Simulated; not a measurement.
## Amorphous Si, 512 atoms, melt quenched at 10 K/ps, density 0.99 of the crystal's

Prepared with LAMMPS with Tersoff's 1989 multicomponent potential (SiCGe.tersoff): melt at 4000 K, cooled from 2800 to 500 K at 10 K/ps at fixed volume, minimised. Geometry as solved with the unnamed code with PBE, support functions at accuracy medium on the grid of 420 eV.

Geometry partly relaxed: the largest remaining force component is 0.233 eV/Å.

```xyz
512
Lattice="21.95 0.00 0.00 0.00 21.95 0.00 0.00 0.00 21.95" Properties=species:S:1:pos:R:3 pbc="T T T"
Si    11.26     3.61    19.68
Si    12.51     9.91    16.76
Si    20.61    14.34    16.12
Si    11.64    21.07    11.68
Si    13.77    20.55     7.43
Si     1.49    10.58    21.86
Si     9.65    22.17     2.68
Si     9.86    -0.06    20.84
Si     9.65    14.14    16.25
Si    18.37    19.46     6.82
Si    11.09     4.36    10.66
Si     9.91     4.28     4.72
Si     6.28    15.83    14.79
Si    11.44     6.52    17.61
Si    13.36     3.20     5.66
Si     4.37     3.91     7.13
Si     4.35    15.02    16.02
Si     3.11    13.80    20.78
Si    12.85    10.70    18.94
Si     4.85    21.56    13.24
Si     9.10    10.59     9.97
Si    19.85     0.04    18.13
Si     0.57     2.39    19.95
Si    21.65     9.69    18.52
Si    19.97    13.72     0.39
Si    10.61     3.67     2.55
Si     2.59     0.60     9.72
Si     4.74     6.63    12.51
Si    18.59    10.06     0.10
Si     0.61    15.41    15.08
Si    12.28     0.44     7.22
Si     5.22    16.21     4.82
Si     7.55     9.73     7.03
Si    10.23    18.18    15.23
Si    17.33    18.58    13.42
Si    16.55     0.90    14.00
Si     3.93    19.29     6.89
Si     0.81    17.60     2.53
Si    16.55    11.06     1.21
Si     7.21    13.23     5.62
Si     0.82     8.42     5.64
Si     5.18     8.11    18.57
Si    20.79     5.99    13.53
Si    10.98     4.24    17.42
Si     5.08    19.30    12.77
Si    18.39     4.89    17.19
Si     3.09     2.23    16.29
Si    15.20    14.07     8.73
Si    18.41     6.36     9.03
Si     0.25     6.01    10.01
Si    20.74     2.30    18.38
Si    17.63     7.33     2.79
Si    14.07    12.28    14.26
Si    21.19    21.90    10.85
Si     1.32    20.51    16.88
Si    19.32    21.53     7.54
Si     8.04     0.50     4.36
Si     6.02     3.85     3.16
Si    11.46     6.49     7.29
Si     2.53    21.52    13.53
Si    10.30    19.90     3.00
Si     4.24     3.66    20.16
Si    12.54    17.25     3.02
Si     2.90    19.05    21.56
Si    17.35    19.39     3.36
Si    12.00     4.35     8.47
Si    15.90    17.36    11.95
Si     7.41     2.19     7.62
Si     4.05    18.15     8.97
Si     3.84    11.05     4.29
Si     9.57     7.09     8.59
Si     2.11     4.21    19.33
Si    11.81     7.65     3.42
Si     2.46     4.75     2.02
Si     8.66    18.63    21.64
Si    14.53    14.05    11.01
Si     4.80    20.97    17.31
Si    21.10     7.30    15.44
Si     7.41     2.47    17.45
Si    11.08    18.45     9.40
Si    16.78     2.33    19.88
Si    18.39    11.81    17.29
Si     2.80     0.27    17.65
Si    17.97     6.61    21.23
Si     0.71     6.60    12.18
Si     6.35    15.65    20.83
Si    13.05    16.44    19.65
Si    17.38     3.23     7.01
Si    15.65    16.28     2.19
Si    13.95     9.96     8.91
Si     8.50     4.20    14.17
Si     7.21    15.65     5.96
Si     4.71    11.91     8.85
Si    18.26     8.63    20.05
Si    17.64    14.08     0.74
Si     6.65    11.73    17.00
Si    12.32    20.43     4.16
Si    13.24     1.20     1.04
Si    17.60    14.13     8.33
Si    15.55    13.23     4.28
Si    16.99     7.76     7.67
Si     6.16    16.78     2.69
Si    19.91    14.78    18.41
Si     9.33     8.69    20.46
Si    21.23    17.72    18.43
Si     7.44     4.98    10.12
Si     6.03    18.19    14.65
Si     7.87    13.18    11.79
Si     3.02    10.44     7.94
Si    15.58     0.23    19.75
Si    10.08    12.96    12.54
Si     6.99     8.86    14.95
Si    20.20    18.85     5.43
Si     1.33    13.86     2.34
Si     6.01    21.15    19.39
Si    20.43    12.87     9.91
Si    20.40     7.59     9.72
Si    19.43     6.11     5.65
Si    16.53     6.25    16.34
Si    16.14    15.53     4.41
Si    11.00    11.78    10.72
Si     7.17    16.56     8.14
Si    14.82    19.85     9.42
Si     7.96    21.22    15.54
Si    20.64    10.81     2.11
Si    17.49     0.25    11.86
Si     8.85     0.52    17.32
Si    15.58    18.17    17.44
Si     7.63     5.23    19.73
Si    17.39    12.69     2.80
Si     1.40    16.83     4.74
Si     2.97    16.14    21.58
Si    20.85    16.28     9.91
Si     8.77    15.32     9.32
Si     2.15     0.63    19.92
Si     9.63     2.15    13.26
Si    10.68    12.85     8.62
Si    19.01     7.87     1.02
Si    11.83     7.12     1.10
Si    21.08     9.66     8.78
Si    19.18     4.71     7.49
Si    10.34    17.55     2.32
Si     3.93    19.38     3.38
Si     9.17     9.78    15.04
Si     1.30    10.26     9.81
Si     4.20     8.45     1.09
Si    16.89     3.80    11.61
Si     5.54     2.27    15.95
Si     9.56     7.78    18.27
Si    11.56    11.47     0.35
Si    17.79     9.02     4.35
Si    13.26     7.72    16.83
Si    15.08    17.02     5.95
Si    16.11    20.48    14.45
Si     7.40     6.14     8.11
Si    15.82     6.21    22.07
Si    10.96     3.09     6.47
Si     8.05    21.62    11.34
Si     2.55     5.43    13.12
Si    19.58    21.12    12.38
Si    20.83     9.62     6.44
Si    14.68    21.50    17.65
Si     6.25     1.24    11.17
Si     3.10    12.65    13.07
Si    15.18     7.03    10.73
Si     7.60    15.32    16.73
Si     5.08    15.74     0.86
Si     1.94    10.82     5.81
Si    13.78    19.90     2.39
Si    21.72    20.63     4.94
Si    18.30    12.09    13.35
Si     6.18     1.42     3.10
Si    21.73    13.09    11.93
Si     2.89     3.14    12.57
Si    13.74    20.89    14.39
Si     1.98     0.80     7.40
Si    18.92    10.89     3.65
Si    20.85    20.39     8.99
Si    15.11     7.65     6.11
Si     5.88    13.67     1.98
Si    10.45     8.15    13.85
Si    21.61     1.94    13.74
Si    11.51     1.20    19.68
Si    20.31    10.61    16.87
Si    12.77     4.16    12.38
Si    13.40     5.81    13.91
Si     5.04    15.99     8.97
Si    13.15     8.36    21.41
Si     1.96     4.20    16.98
Si    15.63    18.62     1.94
Si    13.47    14.66    18.02
Si    20.59    20.57     1.84
Si     5.29    12.94     4.24
Si    10.02     9.82    17.21
Si    12.86    18.77    14.01
Si    16.53    10.83    12.47
Si     5.37    13.67    19.88
Si    15.85     9.07    13.96
Si     7.64    19.57    10.25
Si    15.88     4.10     1.31
Si    18.57    17.40    15.13
Si     2.19    19.40     1.84
Si    12.24    19.22     6.19
Si     6.94    15.26    12.53
Si     5.72    17.39    19.25
Si     6.71     0.29     0.90
Si     5.18    19.33    20.71
Si     3.69     4.48     9.34
Si    18.80     3.46    19.12
Si    14.59    16.34     8.23
Si     6.48     3.10    19.55
Si    10.06    14.64    20.78
Si     6.47    11.50    12.51
Si     8.26    12.83     9.29
Si     8.91     6.46    13.03
Si    21.70     6.12     5.12
Si    14.73     5.34     5.25
Si    14.60     2.40     7.54
Si    10.45     6.55     5.00
Si     5.74    11.37    20.54
Si     2.44     6.52     9.17
Si     6.56     8.24     0.68
Si     4.99     5.96    14.96
Si    16.63     3.40    13.88
Si     1.27    15.87    10.40
Si    12.87    19.41    10.60
Si     6.18     7.28    16.55
Si     8.41    21.03    19.15
Si     2.70    14.68    14.29
Si     9.62     4.81    20.96
Si    19.34    13.70     3.98
Si    18.52     1.07    15.26
Si     9.71     6.95     0.12
Si    15.47     4.56     7.50
Si    14.19     6.53    20.31
Si    12.27    12.94    19.05
Si     7.71    17.54    17.84
Si    17.27     2.48     0.27
Si     0.63    19.17     7.86
Si     5.74    21.96    15.38
Si    11.48     9.82     6.35
Si     5.23     3.02    12.39
Si     6.80    11.94     7.62
Si    18.84     8.32     6.29
Si    14.20     5.17     9.40
Si    12.33    16.44     9.12
Si    16.27     9.33    18.93
Si    17.31     6.01    11.14
Si     2.56    12.46     0.83
Si    13.02     0.59    12.85
Si    15.15     4.78    15.10
Si     3.79    10.74     1.96
Si     0.71     1.57     1.99
Si    19.15    11.03     9.18
Si    12.73    11.04     2.46
Si    19.99    11.90     5.57
Si     5.35     9.41     9.88
Si     3.99    14.13     7.92
Si    12.10    11.07    14.66
Si    11.78     6.80    15.25
Si     3.06    11.06    17.06
Si     5.72     0.47     7.48
Si     4.30    18.86    16.24
Si     1.80     9.69    13.87
Si     5.29    19.57    10.41
Si    11.01    15.55     5.74
Si     1.17    19.06    18.76
Si    15.54    13.41    18.04
Si    10.44    20.09     0.39
Si    17.69     0.26    17.28
Si    13.11    15.59    15.82
Si    18.53     3.44    15.28
Si     3.97    16.89    17.59
Si    15.97     8.87     9.46
Si    16.48    15.92    20.31
Si    15.26    12.13    21.45
Si     0.07    11.35    20.16
Si     1.23    20.51    20.64
Si    17.19    16.61    16.84
Si     5.82    13.88    17.53
Si    13.28    13.25     3.29
Si    21.39     1.69    21.94
Si    19.81    18.42     9.94
Si    18.29    16.49    18.89
Si     1.99     1.74    14.20
Si    14.96     0.04     2.14
Si     3.59    10.97    14.70
Si    20.42     0.03    14.43
Si    20.74     3.91    14.66
Si    13.25    19.79    20.25
Si    14.23    12.07     7.68
Si     4.89    21.92     9.71
Si    20.41     6.14    17.38
Si     2.98    18.30    12.86
Si     7.56     4.71     4.70
Si    12.63    19.22    22.41
Si     8.41    16.02     2.30
Si    12.35     9.25    12.93
Si     0.37    12.66     5.85
Si     1.41     7.95    15.53
Si    21.07    21.27    21.59
Si    18.64     1.64     8.59
Si     6.70    19.81     0.56
Si     3.95     1.69     6.36
Si     0.08     2.05     6.62
Si    20.78     2.22    11.47
Si    18.45    15.81     4.72
Si    14.22     7.75    12.85
Si    17.70     9.89    10.67
Si     1.97    14.02     9.15
Si     8.20     6.97     4.23
Si    18.10    17.81     8.44
Si     2.44     7.12     6.85
Si    15.34     7.47     2.08
Si     9.66     9.40     7.96
Si    16.52    14.47    16.19
Si    20.57    18.23     1.97
Si    16.26     4.29     3.73
Si     3.58    17.83     5.09
Si     9.43    12.63     0.08
Si    11.19     9.83     3.92
Si     8.50    16.22    21.76
Si     7.73    10.27     1.17
Si    16.71     5.59    18.91
Si    15.89    21.84    10.09
Si     7.97     6.73     1.79
Si    11.38    13.37     4.85
Si     7.72     2.68     9.89
Si    18.65     6.83    12.92
Si    15.60     9.64     4.82
Si    15.22     7.37    18.15
Si     7.97     6.16    17.57
Si    16.61    13.57    20.15
Si     8.79     4.22    16.54
Si     4.04     5.22     3.66
Si    12.24     2.70    16.19
Si     9.90    12.07    14.72
Si    20.38     7.82    19.18
Si     7.37     9.12     4.75
Si     9.23    18.91     4.94
Si     1.23    19.01    11.50
Si    20.63     3.01     8.21
Si    20.91    15.66     7.65
Si    17.64     7.82    14.85
Si     6.36     7.14    20.48
Si     9.07    12.65     4.14
Si     8.33    13.65     2.09
Si    21.80    17.46     6.42
Si    19.40    15.38    14.12
Si     7.73    18.94     7.97
Si    18.71    12.90    19.31
Si     2.89     5.05     5.73
Si     1.41    21.33    11.43
Si    15.19     3.76    18.89
Si     9.44     6.01    10.80
Si    15.58    21.16     6.13
Si    14.83    10.46    15.58
Si    21.96     3.65    10.03
Si     8.91    16.17    11.57
Si    14.89     9.80     2.50
Si     5.75    11.55     1.01
Si    12.78    17.11     5.33
Si    13.39     0.22    20.76
Si    20.47     0.55     5.66
Si     9.82     2.40    10.90
Si     1.86    13.10    17.03
Si     1.90    20.63     6.40
Si    19.34    20.69    20.08
Si    19.07    17.84     3.67
Si    16.12    11.14    17.40
Si    11.75    18.87    16.98
Si    17.02     0.24     1.01
Si     9.06    16.53     4.74
Si     9.03    21.66    13.50
Si    19.89    11.80    21.02
Si    12.73     0.79     4.78
Si     1.60     8.04     3.42
Si    13.76     3.48     0.56
Si    -0.18    12.27    15.97
Si    21.90    13.53     8.04
Si    13.41    15.35     1.91
Si     0.07    11.44    13.73
Si    18.15    14.27    12.42
Si     2.90    16.01    12.28
Si    19.43     8.65    11.67
Si    19.67    17.27     0.04
Si    20.49    18.40    16.25
Si     1.25    13.34    19.31
Si    15.09     0.70     4.42
Si     1.13    15.82     1.03
Si    11.50    18.37    19.31
Si     6.88     4.72     1.19
Si    11.99    12.07     6.79
Si    15.95    11.66     6.08
Si    14.51     3.18    16.70
Si    12.62    21.03    16.60
Si     9.20     1.35     6.38
Si     1.66    14.40     4.66
Si    15.99    17.77     9.55
Si    20.95    20.75    16.41
Si    13.71     6.29     3.37
Si    21.41     6.49    20.83
Si     7.27    20.18     4.60
Si     7.96    18.85    15.83
Si    14.63    10.08    20.43
Si     3.67     1.75    21.43
Si    21.55     4.04    16.87
Si    10.89    15.81    14.96
Si    21.22    15.55    21.56
Si    16.42    19.10     5.52
Si    18.37     5.29     3.72
Si     6.91     7.77    12.86
Si    10.13    21.65     7.80
Si     4.23     8.59     6.90
Si    12.47     4.96     1.83
Si     2.29    19.41    14.96
Si     9.46    18.40    11.22
Si     2.82    21.25     4.19
Si     6.11     3.90    14.37
Si    17.12    20.85    21.01
Si     5.85     1.11    20.83
Si    15.66     1.21    16.34
Si    18.43     2.16    10.92
Si     3.95     7.58     3.32
Si    10.38    19.60    13.14
Si     5.09    10.51    18.33
Si     3.96     1.33     3.87
Si     3.67     7.96    10.79
Si    12.78     2.03     8.93
Si     5.14     5.37    21.54
Si     7.22     9.61    11.31
Si    13.41     4.30    20.32
Si     1.80    12.41    10.93
Si    10.78    15.18    12.65
Si    19.50    18.31    19.88
Si     6.67     4.31     6.80
Si     8.90     3.47     0.83
Si     0.78     3.98     5.43
Si     5.96    10.93    14.78
Si    19.01    14.70    10.23
Si    18.51    21.43     2.67
Si     2.67     5.89    15.44
Si     2.90     8.06    19.22
Si    21.48    17.83    12.75
Si    13.02    13.04    21.32
Si     6.16    19.14     2.75
Si    10.76    15.12     8.09
Si     3.12     6.32     0.37
Si    21.28     7.31     1.07
Si    16.30     0.74     7.85
Si     0.41    17.80    14.96
Si     8.72    11.49    18.31
Si    18.38    13.25    15.42
Si    19.67     3.45     2.90
Si    11.24     0.85    17.33
Si    18.18    12.06     7.22
Si     5.00     9.10     4.73
Si    18.61    15.87     7.11
Si    14.49    11.91    11.98
Si     3.89    14.35     5.48
Si     2.90     2.35     1.76
Si    19.98    10.36    13.28
Si    21.48    15.38    12.95
Si     9.14    18.75    19.32
Si    13.63    17.84    16.09
Si     1.78     6.29    20.36
Si    13.09     8.32     7.28
Si     0.76    21.25     2.82
Si    10.01    13.50    18.58
Si    14.96    17.89    19.78
Si    18.90     1.41     4.03
Si     2.24     2.87    10.32
Si    12.90    10.50    10.99
Si     8.86     1.10     0.65
Si     6.12    20.22     6.66
Si     3.50     9.60    20.98
Si    17.41    16.55     0.44
Si    14.07     1.24    10.78
Si    19.37    18.83    12.22
Si    16.32    18.69    21.61
Si     4.93    15.18    11.22
Si    10.08    19.35     7.33
Si    10.10     0.19    10.18
Si    19.62     9.09    15.24
Si    11.58     1.50     2.79
Si    11.13    17.45    22.03
Si     0.47     9.31     1.66
Si    21.04    13.11     2.37
Si    19.59     4.88    20.91
Si     1.74     9.16    17.52
Si    11.92     2.46    13.82
Si     0.04    15.48    19.34
Si     1.80    17.99     9.52
Si    14.81    14.51    14.59
Si    16.43    20.24    16.77
Si    12.69    15.61    11.31
Si     8.19    10.88    20.67
Si    14.63     3.50    11.04
Si    15.93    15.08    12.54
Si     0.38     5.97     2.76
Si    12.34    15.28    21.63
Si     0.04     3.52     3.25
Si     8.87    10.38     3.37
Si    13.56    17.70    12.07
Si     6.16     8.15     8.10
Si    16.82     2.30     4.83
Si     2.20    16.91    19.27
Si    19.53     3.11     0.54
Si     5.34     4.90    11.03
Si    11.44     9.74    20.61
Si     4.76    12.75    11.31
Si     1.68     8.78    11.70
```
